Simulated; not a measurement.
Consider InP in the zinc blende structure (space group F-43m, No. 216; a = 5.8782 Å).

The other end (x = 1) is GaP in the zinc blende structure (space group F-43m, No. 216): 20.11 Å³/atom, gap 1.45 eV.

The values are results of Kohn–Sham DFT with the PBEsol functional, run with PAW and 420 eV plane waves, no spin-orbit coupling, not measurements.

For the base:

```
Property                             Value
---------------------  -------------------
Electron mass              0.046 mₑ (at Γ)
Valence-band top at Γ  0.00, 0.00, 0.00 eV
```

Perturbation: Ga replaces 33.3 % of the In, ordered in a cell of 6 atoms (starting symmetry I-4m2) and fully relaxed.

Tabulated Pauling electronegativity and covalent radius: In 1.78, 1.42 Å; Ga 1.81, 1.22 Å.

Starting cell:

```
In2GaP3
1.0
    0.00000    -2.86952    -2.86952
    0.00000    -2.86952     2.86952
   -8.60856     2.86952     0.00000
P Ga In
3 1 2
Direct
  0.25000   0.75000   0.50000
  0.58333   0.08333   0.16667
  0.91667   0.41667   0.83333
  0.00000   0.00000   0.00000
  0.33333   0.33333   0.66667
  0.66667   0.66667   0.33333
```

Problem. What does the calculation give for the deviation of the volume from the linear after the change?

Solution. The deviation of the volume from the linear (Vegard-type) interpolation amounts to -0.3 %.

Problem. What happens to the electron mass?

Solution. The electron mass goes from 0.046 mₑ (at Γ) to 0.077 mₑ along c, 0.063 mₑ across (at Γ).

Problem. Predict the new valence-band top at Γ.

Solution. The valence-band top at Γ (three highest levels, from the VBM) goes from 0.00, 0.00, 0.00 eV to 0.00, 0.00, -0.15 eV.

Problem. Predict the new mean first-shell distances.

Solution. The mean first-shell distances amounts to In–P 2.528 Å (end compound 2.545 Å), Ga–P 2.396 Å (end compound 2.355 Å).

Each cell is one ordered arrangement of few atoms, which overstates ordering effects compared with a random alloy. Effective masses come from finite differences of ±0.01 Å⁻¹. Whether these cells are dynamically stable was not tested.
